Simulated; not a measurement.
The reference is GaCuSe2 in the chalcopyrite structure (space group I-42d, No. 122; a = 5.672 Å, c = 11.263 Å). Axes: x, y, z lie along a, b, c of the conventional cell.

The values are results of PBE, spin-orbit coupling left out, earlier PAW set, not measurements.

For the base:

Shortest interatomic distance: 2.430 Å
Band gap: zero
Pressure: 0.0 GPa

The change: a pure shear with ε_yz = ε_zy = 0.0288, atoms relaxed at fixed cell.

Q: Predict the new energy relative to the base, shortest interatomic distance, largest internal atomic displacement, band gap and pressure.

A: The energy grows by 9.2 meV/atom; the shortest interatomic distance drops by 0.007 Å (2.430 Å → 2.423 Å); the largest internal atomic displacement comes out as 0.045 Å; the band gap remains zero; the pressure (mean of the normal stresses, compression positive) is still 0.0 GPa.

The cells carry an imposed strain or load. No phonon test of stability was made. The final runs are not spin-polarised. Gaps under 0.05 eV, about the width of the smearing, are given as zero. A zero or small gap of GaCuSe2 can be the functional's error rather than a property of the material.
